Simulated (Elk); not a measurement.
Input and output of a self-consistent single point for AlN (F-43m, 2 atoms in the cell) (Elk).

Computed with LDA (PW92), all-electron FP-LAPW, Elk's shipped species files, APW+lo basis with extra local orbitals run with Elk.

```
CELL_PARAMETERS angstrom
      0.00000     2.18399     2.18399
      2.18399     0.00000     2.18399
      2.18399     2.18399     0.00000
ATOMIC_POSITIONS crystal
  Al 0.00000 0.00000 0.00000
  N  0.75000 0.75000 0.75000
```

Reference input (self-consistent single point, DFT, PBE, all-electron FP-LAPW, Elk's shipped species files, APW+lo basis with extra local orbitals): xctype = 20; rgkmax = 7.5; stype = 0; swidth = 0.0001 Ha; ngridk = 9 9 9; tforce = true; gmaxvr = 18 1/bohr; lmaxapw = 10; lmaxo = 8; nxlo = 2; lorbcnd = true; lradstp = 2. This run's input differs from it in these lines:

```diff
@@ -2,5 +2,2 @@
   0
-
-xctype
-  20
```

Output (repeated stretches shortened):

```
│ Self-consistent loop started │
│ Loop number : 1 │
 total energy                :     -299.558707240
│ Loop number : 2 │
 total energy                :     -299.496382323
RMS change in Kohn-Sham potential (target) :   0.2522117190     (  0.1000000000E-05)
Absolute change in total energy (target)   :   0.6232491698E-01 (  0.1000000000E-03)
│ Loop number : 3 │
 total energy                :     -298.283401558
RMS change in Kohn-Sham potential (target) :   0.1338116478     (  0.1000000000E-05)
Absolute change in total energy (target)   :    1.228561994     (  0.1000000000E-03)
│ Loop number : 4 │
   [... lines left out ...]
Absolute change in total energy (target)   :   0.1944129469E-02 (  0.1000000000E-03)
│ Loop number : 12 │
 total energy                :     -296.422690948
RMS change in Kohn-Sham potential (target) :   0.8474564599E-06 (  0.1000000000E-05)
Absolute change in total energy (target)   :   0.4504803427E-03 (  0.1000000000E-03)
│ Loop number : 13 │
 total energy                :     -296.422712633
RMS change in Kohn-Sham potential (target) :   0.4096479430E-06 (  0.1000000000E-05)
Absolute change in total energy (target)   :   0.9093480793E-04 (  0.1000000000E-03)
Convergence targets achieved

│ Loop number : 14 │

Energies :
 Fermi                       :     0.222209996268
 total energy                :     -296.422719443

Density of states at Fermi energy :   0.8124346911E-05
 (states/Hartree/unit cell)

Estimated indirect band gap :   0.1256327380
 from k-point      1 to k-point     31
Estimated direct band gap   :   0.1552223508
 at k-point      1

Charges :
 core                        :    6.000000000
 valence                     :    14.00000000
 interstitial                :    3.530299132
 muffin-tins (core leakage)
  species :    1 (Al)
   atom    1                 :    10.75431310     (  0.3552472925E-02)
  species :    2 (N)
   atom    1                 :    5.715387768     (  0.5139212545E-05)
 total in muffin-tins        :    16.46970087
   [... lines left out ...]
   total force               :    -0.00000000    0.00000000    0.00000000
   total magnitude           :     0.00000000
 species :    2 (N)
  atom :    1
   Hellmann-Feynman          :     0.00000000    0.00000000   -0.00000000
   IBS                       :    -0.00000000   -0.00000000    0.00000000
   total force               :     0.00000000   -0.00000000    0.00000000
   total magnitude           :     0.00000000
```

The run converged in 14 iterations. The count includes the last loop, which Elk runs after its targets are met. Against the reference run the gap on the mesh goes from 3.507 to 3.419 eV. Both values lie above the true gaps of these functionals, since the odd Γ-centred mesh misses the X point, where zincblende AlN has its conduction-band minimum.

The starting cell comes from a database of computed structures (which also holds hypothetical and non-ambient phases and stackings), without a prior relaxation at this level. Values depend on the basis (sphere radii, cutoffs, local orbitals), which need not be converged.

Cost on one core of a shared machine: roughly 60 s.
